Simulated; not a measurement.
Base system: VPbO3 (space group P4mm, No. 99; a = 3.751 Å, c = 4.732 Å; ferromagnetic).

Computed with PBEsol, no spin-orbit coupling.

One change was made to it. Results:

The largest site moment rises by 0.41 μB to 1.08 μB; the density shrinks by 1.24 g/cm³ (7.63 g/cm³ → 6.39 g/cm³); the c/a ratio falls by 0.0041 to 1.257.

Problem. Which change produced these results?
A. O → Se
B. Pb → Re
C. Pb → Si

Solution. A, O → Se. For comparison, the largest site moment in the other runs: Pb → Re gives 0.69 μB; Pb → Si gives 0.66 μB.

The magnetic state is the one reached from the starting moments; the real material's order can differ, and small cells can't hold many antiferromagnetic ones. No phonon test of stability was made. As relaxed here, VPbSe3, VReO3 and VSiO3 are hypothetical phases, not in the database extracts checked. No Hubbard U is applied, and correlation can decide whether such a compound is a metal.
